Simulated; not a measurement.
Mg2Ge, response to strain

Start from Mg₂Ge in the anti-fluorite structure (space group Fm-3m, No. 225; a = 6.367 Å). Axes: x, y, z lie along the cube axes.

Strains are applied to the cell and any free atomic positions relax; under stress the whole cell relaxes.

The values are results of plane-wave PAW DFT at the r2SCAN level (unnamed code 500 eV), spin-orbit coupling left out, not measurements.

Candidates:
(a) isotropic strain −1.25 %
(b) uniaxial stress, 3 GPa tension along z
(c) uniaxial stress, 5 GPa tension along z

Before the change:

The band gap comes out as 0.44 eV.

### Question
Order them by band gap, lowest first.

### Answer
(c) uniaxial stress, 5 GPa tension along z (0.31 eV), (b) uniaxial stress, 3 GPa tension along z (0.36 eV), (a) isotropic strain −1.25 % (0.41 eV)

Stability under load was not tested beyond the relaxation.
